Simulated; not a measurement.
Cost and result by functional for the surface energy, mean of two unlike faces, of the (100) surface of NiAl in its 1x1 cell (cut with top plane Ni, bottom plane Al), outermost plane spacing 1.45 Å in the ideal cut, in the program (plane waves, PAW). Single points on the PBE structure, on one kind of machine; costs are rough ratios of the slab run's core time (references not counted) to the cheapest single point. r2SCAN's cost holds its higher cutoff (500 against 420 eV). Differences are taken against r2SCAN for comparison alone: no measured value is at hand, so the table doesn't rank accuracy.

Set-up: 8 atoms, Al4Ni4, 10.1 Å thick at the start (thin: gaps and levels are the slab's own); mesh 13x13x1; 0.1 eV smearing; dipole correction on; all atoms relaxed; held to the start's symmetry, so lower structures may exist; no spin (magnetic order not tried), no spin-orbit, no U. These notes are the PBE run's.

```
functional                     relative cost  surface energy, mean of two unlike faces, (J/m²)  less r2SCAN (J/m²)
-----------------------------  -------------  ------------------------------------------------  ------------------
LDA                                        1                                              2.73                0.14
RPBE                                       1                                              2.13               -0.47
PBEsol                                     1                                              2.61                0.01
r2SCAN                                     3                                              2.59                0.00
PBE (the relaxed run's value)              –                                              2.31               -0.28
```

The values span 0.61 J/m², while the single points' costs differ by a factor of roughly 3. Differences are of unrounded values.

The program is a code for electronic structure.
